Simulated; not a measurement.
**(Al,In)As: AlIn3As4**

A 32-atom cell of (Al,In)As started in the zinc blende structure, site fractions Al 0.250, In 0.750, short-range order -0.06 among the nearest mixed sites (0 is random, a negative value favours unlike neighbours), space group P1 at the end.

The mixing enthalpy is taken against the end members in the zinc blende type, relaxed in the same cell and mesh.

Method: PBE (plane waves to 420 eV, PAW). Spin–orbit coupling is left out; PBE gaps are too small against experiment. Its k-point mesh 3×3×3, Fermi–Dirac width 0.01 eV.

The volume per atom comes out as 27.90 Å³, the As–In bonds (within 1.22 times the sum of covalent radii) is 2.669 Å on average, from 2.648 to 2.700 (48) and the Al–As bonds (within 1.22 times the sum of covalent radii) comes out as 2.509 Å on average, from 2.483 to 2.531 (16). The mixing enthalpy per site of the mixed sublattice comes out as 20 meV and the departure of the mean lattice parameter from Vegard's line is under 0.15 %, inside the noise of the relaxations. The PBE gap over the mesh and listed points off it is closed or nearly so.

```yaml
crystal:
  lattice:
    - [-6.06822, 6.06408, 6.06022]
    - [6.06984, -6.06769, 6.06545]
    - [6.06932, 6.06879, -6.06383]
  atoms:
    - { symbol: In, position: [0.00171, 0.25612, 0.74923] }
    - { symbol: In, position: [0.99701, 0.49678, 0.50436] }
    - { symbol: In, position: [0.99371, 0.74771, 0.24133] }
    - { symbol: In, position: [0.25235, 0.00308, 0.75492] }
    - { symbol: In, position: [0.99781, 0.99304, 0.00015] }
    - { symbol: In, position: [0.25181, 0.25169, 0.50406] }
    - { symbol: In, position: [0.25255, 0.50244, 0.24569] }
    - { symbol: In, position: [0.50246, 0.74782, 0.75901] }
    - { symbol: Al, position: [0.25264, 0.74717, 0.99853] }
    - { symbol: In, position: [0.50212, 0.00214, 0.49547] }
    - { symbol: In, position: [0.50219, 0.24814, 0.25035] }
    - { symbol: Al, position: [0.75312, 0.50180, 0.75467] }
    - { symbol: Al, position: [0.50294, 0.50705, 0.99991] }
    - { symbol: In, position: [0.74761, 0.74802, 0.49611] }
    - { symbol: Al, position: [0.74279, 0.99288, 0.24430] }
    - { symbol: In, position: [0.74796, 0.25320, 0.00076] }
    - { symbol: As, position: [0.26411, 0.51235, 0.99647] }
    - { symbol: As, position: [0.25031, 0.74939, 0.76222] }
    - { symbol: As, position: [0.24791, 0.99632, 0.49748] }
    - { symbol: As, position: [0.50063, 0.26909, 0.00370] }
    - { symbol: As, position: [0.25033, 0.24944, 0.24996] }
    - { symbol: As, position: [0.51484, 0.49925, 0.76351] }
    - { symbol: As, position: [0.50039, 0.75239, 0.50601] }
    - { symbol: As, position: [0.75099, 0.00289, 0.01339] }
    - { symbol: As, position: [0.49758, 0.98583, 0.23342] }
    - { symbol: As, position: [0.75046, 0.26239, 0.75014] }
    - { symbol: As, position: [0.74742, 0.49959, 0.51387] }
    - { symbol: As, position: [0.00407, 0.73552, 0.98673] }
    - { symbol: As, position: [0.73748, 0.74974, 0.23692] }
    - { symbol: As, position: [0.99771, 0.00232, 0.75046] }
    - { symbol: As, position: [0.98353, 0.23185, 0.48294] }
    - { symbol: As, position: [0.00145, 0.50257, 0.25393] }
```
